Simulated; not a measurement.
anti-fluorite K₂Se, the quasi-harmonic free energy with DFT at the PBE level. The cell is a database entry relaxed within its symmetry; it need not be the phase found at ambient conditions. Dynamical quadrupoles are not included in the interpolation of the phonons between the solved wave vectors.

| T (K) | α_L (10⁻⁶/K) | C_P (J/mol/K) | bulk modulus B_T (GPa) | γ |
|---|---|---|---|---|
| 100 | 27.1 | 64.1 | 15.1 | 1.37 |
| 150 | 30.8 | 70.8 | 14.7 | 1.39 |
| 300 | 35.9 | 76.9 | ___ | 1.43 |
| 350 | 37.4 | 78.0 | 13.1 | 1.45 |
| 400 | 39.0 | 79.2 | 12.7 | 1.46 |
| 500 | 42.5 | 81.5 | 11.8 | 1.50 |
| 550 | ___ | 82.7 | 11.3 | 1.51 |
| 600 | 47.0 | 84.2 | 10.8 | 1.53 |

**Question.** Some entries are withheld; supply them.

**Answer.** 
- 300, bulk modulus B_T (GPa): 13.5
- 550, α_L (10⁻⁶/K): 44.6

Whether this phase is the stable one at each condition was not tested.
